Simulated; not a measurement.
The parent structure is ScAl3 in the Cu3Au type structure (space group Pm-3m, No. 221; a = 4.1067 Å; relaxed with 0.1 eV smearing). Axes: x, y, z lie along the cube axes.

All numbers come from an electronic-structure code, PBE, PAW, cutoff 420 eV, no spin-orbit coupling.

Strains are applied to the cell and any free atomic positions relax; under biaxial strain the out-of-plane vector relaxes too.

One change was made to it. Results:

| quantity | base | after |
|---|---|---|
| energy relative to the base (free energy F) | 0 meV/atom | +1.1 meV/atom |
| shortest interatomic distance | 2.904 Å | 2.904 Å |
| pressure (mean of the normal stresses, compression positive) | 0.0 GPa | -0.9 GPa |

Question: Which change produced these results?
A. tensor shear ε_xz = +0.73 %
B. uniaxial strain ε_zz = +1.06 %
C. tensor shear ε_yz = +0.75 %
D. isotropic strain +4.33 %
E. biaxial strain −1.46 %, plane normal [001], relaxed out of plane

Answer: B, uniaxial strain ε_zz = +1.06 %. For comparison, the pressure in the other runs: isotropic strain +4.33 % gives -8.4 GPa; tensor shear ε_yz = +0.75 % gives 0.0 GPa; tensor shear ε_xz = +0.73 % gives 0.0 GPa; biaxial strain −1.46 %, plane normal [001], relaxed out of plane gives 2.1 GPa.

Stability against distortions was not tested. All final runs are without spin polarisation.
